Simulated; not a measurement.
A structure of MgSe 18R (hcchhh) (a stacking that need not occur in nature) off equilibrium:

```yaml
crystal:
  lattice:
    - [4.23942, 0.00000, 0.00000]
    - [-2.11971, 3.67144, 0.00000]
    - [0.00000, 0.00000, 62.30645]
  atoms:
    - { symbol: Mg, position: [0.00000, 0.00000, 0.00000] }
    - { symbol: Se, position: [0.00000, 0.00000, 0.04167] }
    - { symbol: Mg, position: [0.66667, 0.33333, 0.05556] }
    - { symbol: Se, position: [0.66667, 0.33333, 0.09722] }
    - { symbol: Mg, position: [0.33333, 0.66667, 0.11111] }
    - { symbol: Se, position: [0.33333, 0.66667, 0.15278] }
    - { symbol: Mg, position: [0.00000, 0.00000, 0.16667] }
    - { symbol: Se, position: [0.00000, 0.00000, 0.20833] }
    - { symbol: Mg, position: [0.33333, 0.66667, 0.22222] }
    - { symbol: Se, position: [0.33333, 0.66667, 0.26389] }
    - { symbol: Mg, position: [0.00000, 0.00000, 0.27778] }
    - { symbol: Se, position: [0.00000, 0.00000, 0.31944] }
    - { symbol: Mg, position: [0.33333, 0.66667, 0.33333] }
    - { symbol: Se, position: [0.33333, 0.66667, 0.37500] }
    - { symbol: Mg, position: [0.00000, 0.00000, 0.38889] }
    - { symbol: Se, position: [0.00000, 0.00000, 0.43056] }
    - { symbol: Mg, position: [0.66667, 0.33333, 0.44444] }
    - { symbol: Se, position: [0.66667, 0.33333, 0.48611] }
    - { symbol: Mg, position: [0.33333, 0.66667, 0.50000] }
    - { symbol: Se, position: [0.33333, 0.66667, 0.54167] }
    - { symbol: Mg, position: [0.66667, 0.33333, 0.55556] }
    - { symbol: Se, position: [0.66667, 0.33333, 0.59722] }
    - { symbol: Mg, position: [0.33333, 0.66667, 0.61111] }
    - { symbol: Se, position: [0.33333, 0.66667, 0.65278] }
    - { symbol: Mg, position: [0.66667, 0.33333, 0.66667] }
    - { symbol: Se, position: [0.66667, 0.33333, 0.70833] }
    - { symbol: Mg, position: [0.33333, 0.66667, 0.72222] }
    - { symbol: Se, position: [0.33333, 0.66667, 0.76389] }
    - { symbol: Mg, position: [0.00000, 0.00000, 0.77778] }
    - { symbol: Se, position: [0.00000, 0.00000, 0.81944] }
    - { symbol: Mg, position: [0.66667, 0.33333, 0.83333] }
    - { symbol: Se, position: [0.66667, 0.33333, 0.87500] }
    - { symbol: Mg, position: [0.00000, 0.00000, 0.88889] }
    - { symbol: Se, position: [0.00000, 0.00000, 0.93056] }
    - { symbol: Mg, position: [0.66667, 0.33333, 0.94444] }
    - { symbol: Se, position: [0.66667, 0.33333, 0.98611] }
```

All values below come from PBE (plane waves to 420 eV, PAW). No spin–orbit coupling. Its k-point mesh 9×9×1, Fermi–Dirac width 0.01 eV.

Task: What forces act on the atoms (eV/Å, in the order given), and what is the pressure?

Result: 
```csv
atom,Fx,Fy,Fz
Mg1,0.000,0.000,-0.032
Se2,0.000,0.000,0.037
Mg3,0.000,0.000,-0.058
Se4,0.000,0.000,0.021
Mg5,0.000,0.000,-0.021
Se6,0.000,0.000,0.016
Mg7,0.000,0.000,0.005
Se8,0.000,0.000,0.032
Mg9,0.000,0.000,-0.032
Se10,0.000,0.000,0.032
Mg11,0.000,0.000,-0.032
Se12,0.000,0.000,0.032
Mg13,0.000,0.000,-0.032
Se14,0.000,0.000,0.037
Mg15,0.000,0.000,-0.058
Se16,0.000,0.000,0.021
Mg17,0.000,0.000,-0.021
Se18,0.000,0.000,0.016
Mg19,0.000,0.000,0.005
Se20,0.000,0.000,0.032
Mg21,0.000,0.000,-0.032
Se22,0.000,0.000,0.032
Mg23,0.000,0.000,-0.032
Se24,0.000,0.000,0.032
Mg25,0.000,0.000,-0.032
Se26,0.000,0.000,0.037
Mg27,0.000,0.000,-0.058
Se28,0.000,0.000,0.021
Mg29,0.000,0.000,-0.021
Se30,0.000,0.000,0.016
Mg31,0.000,0.000,0.005
Se32,0.000,0.000,0.032
Mg33,0.000,0.000,-0.032
Se34,0.000,0.000,0.032
Mg35,0.000,0.000,-0.032
Se36,0.000,0.000,0.032
```

Pressure: 0.00 GPa.
